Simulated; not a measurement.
## Point defects in LiNbO3

The parent structure is a 20-atom supercell of LiNbO₃ (space group R3c, No. 161) at its relaxed geometry.

```
CELL_PARAMETERS angstrom
      5.13420     0.00000     0.00000
      0.00000     5.92846     4.60885
      0.00000    -2.96423     4.60885
ATOMIC_POSITIONS crystal
  Li 0.00000 0.70253 0.40505
  Li 0.50000 0.20253 0.90505
  Li 0.00000 0.20253 0.40505
  Li 0.50000 0.70253 0.90505
  Nb 0.00000 0.98491 0.96982
  Nb 0.50000 0.48491 0.46982
  Nb 0.00000 0.48491 0.96982
  Nb 0.50000 0.98491 0.46982
  O  0.87460 0.74874 0.01354
  O  0.37460 0.24874 0.51354
  O  0.30466 0.56947 0.19281
  O  0.80466 0.06947 0.69281
  O  0.82073 0.44407 0.31820
  O  0.32073 0.94407 0.81820
  O  0.19534 0.56947 0.69281
  O  0.69534 0.06947 0.19281
  O  0.12540 0.24874 0.01354
  O  0.62540 0.74874 0.51354
  O  0.67927 0.44407 0.81820
  O  0.17927 0.94407 0.31820
```

One neutral defect a cell, atoms relaxed at fixed cell.

Method: PBEsol, PAW, 420 eV (scalar-relativistic without spin-orbit coupling), earlier PAW set.

```tsv
variant	gap of the supercell	total moment of the cell	largest displacement of a host atom from its site in the perfect cell	pressure
perfect supercell	3.53 eV	–	–	0.0 GPa
Si on a Nb site	0.06 eV	1.0 μB	0.31 Å	-6.5 GPa
Li on a Nb site (antisite), symmetric start	0.09 eV	4.0 μB	0.67 Å	1.7 GPa
Cs on a Li site, symmetric start	2.24 eV	0.0 μB	0.62 Å	19.4 GPa
```

LiNbO₃ itself is non-magnetic; the moments come from the holes that Si or Li leaves on replacing Nb. Other spin states of these two cells were not ruled out, and PBEsol tends to spread such oxygen holes over too many atoms, so their small gaps may not hold at other levels of theory. The cell is small, so the values are those of an ordered compound at a high defect concentration; dilute-limit values will differ. Defects with a symmetric start began with the host atoms on their perfect-crystal sites, though the cell with the defect has no symmetry left (P1) to hold them there; the others started slightly shaken. Seeded moments were not kept for Cs on a Li site.
